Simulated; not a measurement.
The slab is Si(100) 2x1 dimer surface, one row of 4 dimers, 5 layers, bottom layer H-capped and fixed, every top atom capped by H; cell 7.7 x 15.3 Å; two neighbouring H replaced by OH; about 5 Å thick over the host's atoms, 24 atoms held; the lower dihydride is canted and the layers over it are shifted sideways by a few tenths of an Å, alike in all states. Computed with PBE-D3(BJ) (plane waves to 420 eV, PAW). k mesh 2 x 1 x 1. The slab states were run without spin polarisation. Results hold for this slab, coverage and mesh. Electronic energies at 0 K: ends relaxed, saddle points by climbing-image NEB or a search from the band's top, no zero-point energy. The saddle order is not shown. The ends were relaxed from one prepared geometry each.

Elementary step: the surface fragment of SiCl4 exchanges a second ligand with a neighbouring O-H group. It starts from the surface left by an earlier step (SiCl4 exchanges a ligand with a surface O-H group and HCl forms), after HCl has left. Bonds to break: O(64)-H(65), Si(a0)-Cl(a3). Bonds to form or keep: O(64)-Si(a0), H(65)-Cl(a3).

Relaxed start, atoms near the reaction:

| atom | x (Å) | y (Å) | z (Å) |
|---|---|---|---|
| Si(1) | 1.672 | 4.473 | 7.603 |
| Si(3) | 4.071 | 4.462 | 7.595 |
| Si(5) | 1.048 | 6.402 | 6.411 |
| H(30) | 1.152 | 4.444 | 9.012 |
| H(31) | 4.605 | 4.411 | 8.992 |
| Si(32) | 1.661 | 8.338 | 7.622 |
| Si(33) | 1.673 | 12.140 | 7.611 |
| Si(34) | 4.084 | 8.317 | 7.562 |
| Si(36) | 1.055 | 10.234 | 6.380 |
| H(60) | 1.131 | 12.121 | 9.010 |
| O(62) | 4.704 | 8.380 | 9.132 |
| O(64) | 1.072 | 8.502 | 9.176 |
| H(65) | 1.421 | 7.880 | 9.838 |
| Si(a0) | 4.912 | 7.600 | 10.519 |
| Cl(a2) | 6.452 | 6.261 | 10.416 |
| Cl(a3) | 3.202 | 6.537 | 10.985 |
| Cl(a4) | 5.284 | 8.940 | 12.000 |

Task: Predict the barrier and the reaction energy of this step.

Result: Barrier 1.28 eV forward and 0.99 eV back, reaction energy +0.29 eV.

Task: How long are the bonds that change, at the top of the path?

Result: 
```json
[
 {"pair": "O(64)-H(65)", "start (Å)": "0.97", "top (Å)": "0.98", "end (Å)": "2.86"},
 {"pair": "O(64)-Si(a0)", "start (Å)": "4.16", "top (Å)": "2.08", "end (Å)": "1.62"},
 {"pair": "H(65)-Cl(a3)", "start (Å)": "2.51", "top (Å)": "2.88", "end (Å)": "1.30"},
 {"pair": "Si(a0)-Cl(a3)", "start (Å)": "2.07", "top (Å)": "2.34", "end (Å)": "4.25"}
]
```
